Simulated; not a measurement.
Base system: CeO$_{2}$ in the fluorite structure (space group Fm-3m, No. 225; a = 5.464 Å). Axes: x, y, z lie along the cube axes.

The values are results of plane-wave PAW DFT at the PBE level (unnamed code 420 eV), no SOC, not measurements.

The change: tensor shear ε_yz = +2.04 % (engineering shear γ = 0.0408), atoms relaxed at fixed cell.

Question: Predict the stress tensor and what it implies for the stiffness.

Answer: Stress of the strained cell less that of the base (GPa, compression positive):
```
   0.13    0.00    0.00
   0.00    0.37   -2.01
   0.00   -2.01    0.37
```

Then −Δσ/γ with γ = 2ε = 0.0408 gives secant stiffness values (nonlinear terms included at this strain): C44 ≈ 49 GPa.

Stability against distortions was not tested. Seeded moments were not kept for the base. All final runs are without spin polarisation.
